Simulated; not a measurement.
ZnS (P3m1, No. 156, 32 atoms in the cell; start mp-556950; a measured phase of this formula has another space group)

These are PBEsol (PAW) values and carry that method's errors.

Settings: plane-wave cutoff 520 eV, 12×12×1 k mesh (along the axes of the cell as run), Fermi–Dirac smearing 0.01 eV, scalar-relativistic PAW data made under PBE.

Cell (relaxed at this level):

```
CELL_PARAMETERS angstrom
      3.78602     0.00000     0.00000
     -1.89301     3.27879     0.00000
      0.00000     0.00000    49.52376
ATOMIC_POSITIONS crystal
  Zn 0.33333 0.66667 0.62500
  Zn 0.66667 0.33333 0.12501
  Zn 0.00000 0.00000 0.43746
  Zn 0.33333 0.66667 0.06257
  Zn 0.66667 0.33333 0.50001
  Zn 0.33333 0.66667 0.24992
  Zn 0.66667 0.33333 0.31246
  Zn 0.00000 0.00000 0.81255
  Zn 0.66667 0.33333 0.68755
  Zn 0.00000 0.00000 0.18747
  Zn 0.33333 0.66667 0.37503
  Zn 0.33333 0.66667 0.93746
  Zn 0.00000 0.00000 0.56257
  Zn 0.66667 0.33333 0.87501
  Zn 0.33333 0.66667 0.75011
  Zn 0.00000 0.00000 0.00001
  S  0.00000 0.00000 0.23430
  S  0.33333 0.66667 0.29675
  S  0.66667 0.33333 0.35938
  S  0.66667 0.33333 0.54692
  S  0.33333 0.66667 0.10938
  S  0.66667 0.33333 0.73446
  S  0.33333 0.66667 0.98429
  S  0.66667 0.33333 0.92184
  S  0.00000 0.00000 0.85938
  S  0.33333 0.66667 0.67183
  S  0.00000 0.00000 0.48429
  S  0.33333 0.66667 0.79692
  S  0.00000 0.00000 0.60938
  S  0.00000 0.00000 0.04692
  S  0.66667 0.33333 0.17184
  S  0.33333 0.66667 0.42184
```

```json
{
 "band_gap": "2.10 eV (on the SCF k mesh)"
}
```

Note: the relaxation could not lower the start's symmetry, so the cell can be a saddle point above a distorted one.

The computed numbers hold no vibrational or temperature effects.

A start named mp-… is a Materials Project structure, which need not be a measured phase.
